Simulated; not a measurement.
Step 2 of the relaxation of Ru vacancy + Si on the Ru site in hcp Ru, charge 0: positions (Å) and forces (eV/Å). These are PBE, PAW (plane waves to 420 eV) values and carry that method's errors. 4×4×4 shifted k-points, no spin polarisation. The relaxation began from host sites. No random moves were made, so the site's symmetry is held.

```
47
Lattice="8.1642 0.0000 0.0000 0.0000 9.4272 0.0000 0.0000 0.0000 8.5861" Properties=species:S:1:pos:R:3:forces:R:3 pbc="T T T"
Si     0.0000     3.1415     3.2149    0.0000   -0.0219   -0.1037
Ru     1.3305     0.8267     3.2055    0.0725    0.0179   -0.0011
Ru     1.3267     3.8764     1.0729    0.0876    0.0522    0.1094
Ru     0.0000     1.5915     5.3903    0.0000   -0.1383   -0.0941
Ru     0.0000     3.0945     7.5029    0.0000    0.2631    0.0819
Ru     1.3244     0.8057     7.5237    0.1532   -0.0923    0.0445
Ru     1.3378     3.9209     5.3795    0.1247    0.0583   -0.0768
Ru     0.0000     6.2836     1.0625    0.0000    0.0354   -0.0593
Ru     0.0000     7.8931     3.2184    0.0000   -0.2019    0.0387
Ru     1.3448     5.5149     3.2252    0.0757   -0.0768    0.0077
Ru     1.3487     8.6621     1.0624    0.0279   -0.0800    0.0041
Ru     0.0000     6.2943     5.3789    0.0000   -0.0224    0.0134
Ru     0.0000     7.8804     7.5061    0.0000   -0.1486   -0.0014
Ru     1.3533     5.4921     7.5149    0.0623    0.0515   -0.0099
Ru     1.3601     8.6705     5.3652    0.0022   -0.0662   -0.0078
Ru     2.7577     1.5516     1.0555   -0.1367    0.0321    0.0309
Ru     2.7457     3.1217     3.2192    0.0287    0.1784    0.0426
Ru     4.0821     0.7661     3.2233    0.0000    0.0948   -0.0200
Ru     4.0821     3.9262     1.0753    0.0000    0.0686   -0.0047
Ru     2.7071     1.5669     5.3679    0.0553    0.0114   -0.0266
Ru     2.7044     3.1326     7.5289    0.1165    0.1081   -0.0376
Ru     4.0821     0.7862     7.4955    0.0000   -0.1130   -0.0003
Ru     4.0821     3.9087     5.3780    0.0000    0.1542   -0.0374
Ru     2.6834     6.2818     1.0754    0.1391   -0.0321    0.0289
Ru     2.6889     7.8608     3.2127    0.1234   -0.0560   -0.0034
Ru     4.0821     5.4987     3.2263    0.0000    0.0467   -0.0505
Ru     4.0821     8.6298     1.0669    0.0000   -0.0458    0.0458
Ru     2.7170     6.2871     5.3681    0.0044   -0.0175   -0.0302
Ru     2.7181     7.8551     7.5115    0.0422   -0.0819   -0.0077
Ru     4.0821     5.4940     7.5115    0.0000    0.0671    0.0249
Ru     4.0821     8.6402     5.3652    0.0000   -0.0527    0.0326
Ru     5.4065     1.5516     1.0555    0.1367    0.0321    0.0309
Ru     5.4185     3.1217     3.2192   -0.0287    0.1784    0.0426
Ru     6.8337     0.8267     3.2055   -0.0725    0.0179   -0.0011
Ru     6.8375     3.8764     1.0729   -0.0876    0.0522    0.1094
Ru     5.4571     1.5669     5.3679   -0.0553    0.0114   -0.0266
Ru     5.4598     3.1326     7.5289   -0.1165    0.1081   -0.0376
Ru     6.8398     0.8057     7.5237   -0.1532   -0.0923    0.0445
Ru     6.8264     3.9209     5.3795   -0.1247    0.0583   -0.0768
Ru     5.4808     6.2818     1.0754   -0.1391   -0.0321    0.0289
Ru     5.4753     7.8608     3.2127   -0.1234   -0.0560   -0.0034
Ru     6.8194     5.5149     3.2252   -0.0757   -0.0768    0.0077
Ru     6.8155     8.6621     1.0624   -0.0279   -0.0800    0.0041
Ru     5.4472     6.2871     5.3681   -0.0044   -0.0175   -0.0302
Ru     5.4461     7.8551     7.5115   -0.0422   -0.0819   -0.0077
Ru     6.8109     5.4921     7.5149   -0.0623    0.0515   -0.0099
Ru     6.8041     8.6705     5.3652   -0.0022   -0.0662   -0.0078
```

The cell's energy here lies 0.027 eV above the relaxed end, reached after 5 steps.
